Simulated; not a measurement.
How far PBE and PBEsol part for Ta, uniaxial stress, 1 GPa tension along x

The parent structure is Ta in the bcc (W type) structure (space group Im-3m, No. 229; a = 3.321 Å; relaxed with 0.1 eV smearing). Axes: x, y, z lie along the cube axes.

(Cell as relaxed with PBE.)

Levels (PAW, earlier PAW set): PBE (420 eV, spin-orbit coupling left out); PBEsol (420 eV, no SOC).

Each level relaxes its own structure.

```csv
base,PBE,PBEsol
volume per atom,18.31 Å³,17.68 Å³
lattice parameter a,332.1 pm,328.2 pm
band gap,zero,zero
```

Modification: uniaxial stress, 1 GPa tension along x; all other stress components relax to zero.

| quantity | PBE | PBEsol |
|---|---|---|
| energy relative to the base (free energy F) | +0.4 meV/atom | … |
| shortest interatomic distance | 287.7 pm | … |

### Question
What does PBEsol give?

### Answer

- energy relative to the base (free energy F), PBEsol: +0.3 meV/atom
- shortest interatomic distance, PBEsol: 284.4 pm

PBE's shortest interatomic distance lies 3.3 pm above PBEsol's (1.2 %). Neither level is exact; PBEsol is the comparison here, not a measurement.

Load acts through the strain it causes; cell and atoms are relaxed under it. Stability under load was not tested beyond the relaxation. All final runs are without spin polarisation.
